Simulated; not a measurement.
PBE against r2SCAN: CoSi2, tensor shear ε_xy = +0.46 %

Start from CoSi₂ (space group Fm-3m, No. 225; a = 5.361 Å; not spin-polarised; relaxed with 0.1 eV smearing). Axes: x, y, z lie along the cube axes.

(Cell as relaxed with PBE.)

Levels (PAW, earlier PAW set): PBE (420 eV, spin-orbit coupling left out); r2SCAN (500 eV, no SOC).

Each level relaxes its own structure.

```json
[
 {"base": "volume per atom", "PBE": "12.84 Å³", "r2SCAN": "12.51 Å³"},
 {"base": "lattice parameter a", "PBE": "5.361 Å", "r2SCAN": "5.315 Å"},
 {"base": "band gap", "PBE": "zero", "r2SCAN": "zero"}
]
```

Modification: tensor shear ε_xy = +0.46 % (engineering shear γ = 0.0092); the atoms relax in the strained cell.

| quantity | PBE | r2SCAN |
|---|---|---|
| shortest interatomic distance | 2.319 Å | (withheld) |
| energy relative to the base (free energy F) | +0.3 meV/atom | (withheld) |
| pressure (mean of the normal stresses, compression positive) | 0.0 GPa | (withheld) |

### Question
What does r2SCAN give?

### Answer

- shortest interatomic distance, r2SCAN: 2.299 Å
- energy relative to the base (free energy F), r2SCAN: +0.3 meV/atom
- pressure (mean of the normal stresses, compression positive), r2SCAN: 0.0 GPa

PBE's shortest interatomic distance lies 0.020 Å above r2SCAN's (0.9 %); the two agree on the energy relative to the base and pressure. Neither level is exact; r2SCAN is the comparison here, not a measurement.

Stability against distortions was not tested. Seeded moments were not kept for the base. All final runs are without spin polarisation. An odd electron count without spin: CoSi2.
